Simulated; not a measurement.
Step 4 of a relaxation of a melt-quenched model of amorphous Ga24O37Ca. It is a model cell: composition and starting density were chosen by hand, and all elements were melted together.

```yaml
crystal:
  lattice:
    - [9.28109, -0.31579, 0.08737]
    - [-0.31579, 9.12017, -0.18999]
    - [0.08737, -0.18999, 9.17431]
  atoms:
    - { symbol: Ga, position: [0.69786, 0.36566, 0.04914] }
    - { symbol: Ga, position: [0.94661, 0.84530, 0.63488] }
    - { symbol: Ga, position: [0.84262, 0.98362, 0.97634] }
    - { symbol: Ga, position: [0.00975, 0.49712, 0.64755] }
    - { symbol: Ga, position: [0.04864, 0.91318, 0.19815] }
    - { symbol: Ga, position: [0.69396, 0.34960, 0.43518] }
    - { symbol: Ga, position: [0.91033, 0.20852, 0.23908] }
    - { symbol: Ga, position: [0.25082, 0.42957, 0.85832] }
    - { symbol: Ga, position: [0.19635, 0.17637, 0.03345] }
    - { symbol: Ga, position: [0.75341, 0.21238, 0.74183] }
    - { symbol: Ga, position: [0.62216, 0.50986, 0.73760] }
    - { symbol: Ga, position: [0.56594, 0.73751, 0.00398] }
    - { symbol: Ga, position: [0.38853, 0.90406, 0.20116] }
    - { symbol: Ga, position: [0.64305, 0.87363, 0.69858] }
    - { symbol: Ga, position: [0.90016, 0.58586, 0.24172] }
    - { symbol: Ga, position: [0.53802, 0.57738, 0.27673] }
    - { symbol: Ga, position: [0.72415, 0.88235, 0.31627] }
    - { symbol: Ga, position: [0.10236, 0.18557, 0.65815] }
    - { symbol: Ga, position: [0.41979, 0.23879, 0.27790] }
    - { symbol: Ga, position: [0.35845, 0.45157, 0.54848] }
    - { symbol: Ga, position: [0.93236, 0.63703, 0.92284] }
    - { symbol: Ga, position: [0.21506, 0.71703, 0.41727] }
    - { symbol: Ga, position: [0.19646, 0.43763, 0.22143] }
    - { symbol: Ga, position: [0.49949, 0.06825, 0.51814] }
    - { symbol: O, position: [0.36736, 0.43727, 0.32918] }
    - { symbol: O, position: [0.72933, 0.66911, 0.31840] }
    - { symbol: O, position: [0.03137, 0.68383, 0.54909] }
    - { symbol: O, position: [0.89855, 0.01012, 0.30385] }
    - { symbol: O, position: [0.10095, 0.98706, 0.62962] }
    - { symbol: O, position: [0.37893, 0.20684, 0.47342] }
    - { symbol: O, position: [0.83139, 0.54831, 0.74215] }
    - { symbol: O, position: [0.70339, 0.87338, 0.09411] }
    - { symbol: O, position: [0.91173, 0.82324, 0.84012] }
    - { symbol: O, position: [0.28384, 0.39100, 0.04838] }
    - { symbol: O, position: [0.93449, 0.28190, 0.69369] }
    - { symbol: O, position: [0.40817, 0.72103, 0.29197] }
    - { symbol: O, position: [0.87236, 0.48371, 0.05811] }
    - { symbol: O, position: [0.41411, 0.45665, 0.74679] }
    - { symbol: O, position: [0.59417, 0.70810, 0.80257] }
    - { symbol: O, position: [0.57535, 0.54830, 0.07348] }
    - { symbol: O, position: [0.16111, 0.37377, 0.57574] }
    - { symbol: O, position: [0.87536, 0.38164, 0.35620] }
    - { symbol: O, position: [0.20545, 0.89491, 0.31365] }
    - { symbol: O, position: [0.09877, 0.58394, 0.29394] }
    - { symbol: O, position: [0.60791, 0.32557, 0.24503] }
    - { symbol: O, position: [0.46657, 0.94317, 0.66221] }
    - { symbol: O, position: [0.31701, 0.65294, 0.56740] }
    - { symbol: O, position: [0.72918, 0.02904, 0.81720] }
    - { symbol: O, position: [0.55037, 0.98837, 0.33062] }
    - { symbol: O, position: [0.80910, 0.18509, 0.06641] }
    - { symbol: O, position: [0.39113, 0.82349, 0.00872] }
    - { symbol: O, position: [0.10708, 0.24830, 0.21870] }
    - { symbol: O, position: [0.64253, 0.33727, 0.85405] }
    - { symbol: O, position: [0.96777, 0.74101, 0.11645] }
    - { symbol: O, position: [0.05526, 0.01628, 0.02661] }
    - { symbol: O, position: [0.20086, 0.22418, 0.83511] }
    - { symbol: O, position: [0.58573, 0.48883, 0.52767] }
    - { symbol: O, position: [0.11210, 0.56951, 0.83206] }
    - { symbol: O, position: [0.77049, 0.87327, 0.54194] }
    - { symbol: O, position: [0.67245, 0.18935, 0.55392] }
    - { symbol: O, position: [0.35650, 0.10605, 0.13384] }
    - { symbol: Ca, position: [0.28533, 0.80305, 0.76935] }
```

All values below come from PBE, scalar-relativistic without spin-orbit coupling (plane waves to 420 eV, PAW). Sampling: the zone centre alone; Fermi-Dirac width 0.02 eV; no spin polarisation.

**Question.** Predict the force on each atom.

**Answer.** 
```json
[
 {"atom": "Ga1", "Fx": "0.07", "Fy": "-0.06", "Fz": "-0.10"},
 {"atom": "Ga2", "Fx": "0.07", "Fy": "0.16", "Fz": "-0.04"},
 {"atom": "Ga3", "Fx": "-0.05", "Fy": "0.05", "Fz": "0.01"},
 {"atom": "Ga4", "Fx": "-0.11", "Fy": "-0.06", "Fz": "0.03"},
 {"atom": "Ga5", "Fx": "-0.01", "Fy": "-0.03", "Fz": "0.08"},
 {"atom": "Ga6", "Fx": "-0.02", "Fy": "0.05", "Fz": "0.05"},
 {"atom": "Ga7", "Fx": "0.02", "Fy": "-0.01", "Fz": "-0.05"},
 {"atom": "Ga8", "Fx": "0.08", "Fy": "-0.10", "Fz": "0.00"},
 {"atom": "Ga9", "Fx": "0.06", "Fy": "0.01", "Fz": "0.00"},
 {"atom": "Ga10", "Fx": "-0.11", "Fy": "-0.04", "Fz": "0.05"},
 {"atom": "Ga11", "Fx": "0.02", "Fy": "0.04", "Fz": "0.00"},
 {"atom": "Ga12", "Fx": "0.13", "Fy": "-0.03", "Fz": "0.07"},
 {"atom": "Ga13", "Fx": "0.00", "Fy": "0.06", "Fz": "0.03"},
 {"atom": "Ga14", "Fx": "0.13", "Fy": "0.06", "Fz": "0.02"},
 {"atom": "Ga15", "Fx": "-0.02", "Fy": "-0.14", "Fz": "0.02"},
 {"atom": "Ga16", "Fx": "-0.16", "Fy": "-0.06", "Fz": "-0.12"},
 {"atom": "Ga17", "Fx": "0.01", "Fy": "0.08", "Fz": "0.01"},
 {"atom": "Ga18", "Fx": "0.16", "Fy": "-0.14", "Fz": "0.01"},
 {"atom": "Ga19", "Fx": "0.01", "Fy": "-0.10", "Fz": "-0.02"},
 {"atom": "Ga20", "Fx": "0.11", "Fy": "-0.02", "Fz": "0.03"},
 {"atom": "Ga21", "Fx": "-0.04", "Fy": "-0.08", "Fz": "-0.03"},
 {"atom": "Ga22", "Fx": "-0.01", "Fy": "-0.04", "Fz": "-0.11"},
 {"atom": "Ga23", "Fx": "-0.09", "Fy": "-0.04", "Fz": "-0.03"},
 {"atom": "Ga24", "Fx": "0.08", "Fy": "0.07", "Fz": "-0.15"},
 {"atom": "O25", "Fx": "0.06", "Fy": "0.09", "Fz": "0.01"},
 {"atom": "O26", "Fx": "0.06", "Fy": "-0.02", "Fz": "-0.03"},
 {"atom": "O27", "Fx": "0.04", "Fy": "0.05", "Fz": "-0.05"},
 {"atom": "O28", "Fx": "-0.01", "Fy": "-0.03", "Fz": "-0.04"},
 {"atom": "O29", "Fx": "0.04", "Fy": "-0.10", "Fz": "0.09"},
 {"atom": "O30", "Fx": "-0.07", "Fy": "0.02", "Fz": "0.00"},
 {"atom": "O31", "Fx": "0.10", "Fy": "0.09", "Fz": "0.06"},
 {"atom": "O32", "Fx": "0.00", "Fy": "-0.04", "Fz": "-0.02"},
 {"atom": "O33", "Fx": "0.00", "Fy": "-0.01", "Fz": "-0.02"},
 {"atom": "O34", "Fx": "0.05", "Fy": "0.05", "Fz": "0.01"},
 {"atom": "O35", "Fx": "-0.04", "Fy": "0.06", "Fz": "-0.02"},
 {"atom": "O36", "Fx": "-0.02", "Fy": "0.01", "Fz": "0.00"},
 {"atom": "O37", "Fx": "-0.02", "Fy": "0.02", "Fz": "0.03"},
 {"atom": "O38", "Fx": "-0.14", "Fy": "0.08", "Fz": "0.07"},
 {"atom": "O39", "Fx": "-0.13", "Fy": "0.01", "Fz": "0.02"},
 {"atom": "O40", "Fx": "0.03", "Fy": "-0.01", "Fz": "0.07"},
 {"atom": "O41", "Fx": "0.07", "Fy": "0.02", "Fz": "0.01"},
 {"atom": "O42", "Fx": "-0.03", "Fy": "0.08", "Fz": "-0.02"},
 {"atom": "O43", "Fx": "-0.02", "Fy": "0.03", "Fz": "-0.01"},
 {"atom": "O44", "Fx": "-0.02", "Fy": "0.07", "Fz": "0.07"},
 {"atom": "O45", "Fx": "-0.02", "Fy": "0.10", "Fz": "-0.04"},
 {"atom": "O46", "Fx": "-0.15", "Fy": "-0.07", "Fz": "0.14"},
 {"atom": "O47", "Fx": "0.00", "Fy": "0.16", "Fz": "0.11"},
 {"atom": "O48", "Fx": "0.06", "Fy": "0.00", "Fz": "-0.04"},
 {"atom": "O49", "Fx": "0.05", "Fy": "-0.07", "Fz": "0.06"},
 {"atom": "O50", "Fx": "-0.02", "Fy": "0.03", "Fz": "0.02"},
 {"atom": "O51", "Fx": "-0.04", "Fy": "-0.04", "Fz": "-0.25"},
 {"atom": "O52", "Fx": "0.05", "Fy": "-0.02", "Fz": "-0.02"},
 {"atom": "O53", "Fx": "0.03", "Fy": "-0.08", "Fz": "0.04"},
 {"atom": "O54", "Fx": "-0.05", "Fy": "0.00", "Fz": "0.04"},
 {"atom": "O55", "Fx": "-0.10", "Fy": "0.00", "Fz": "0.01"},
 {"atom": "O56", "Fx": "-0.05", "Fy": "-0.05", "Fz": "-0.02"},
 {"atom": "O57", "Fx": "-0.02", "Fy": "-0.03", "Fz": "0.00"},
 {"atom": "O58", "Fx": "0.15", "Fy": "0.10", "Fz": "-0.02"},
 {"atom": "O59", "Fx": "-0.06", "Fy": "-0.03", "Fz": "-0.03"},
 {"atom": "O60", "Fx": "0.00", "Fy": "-0.08", "Fz": "-0.02"},
 {"atom": "O61", "Fx": "0.02", "Fy": "-0.04", "Fz": "0.03"},
 {"atom": "Ca62", "Fx": "-0.10", "Fy": "0.05", "Fz": "-0.03"}
]
```
(forces in eV/Å)
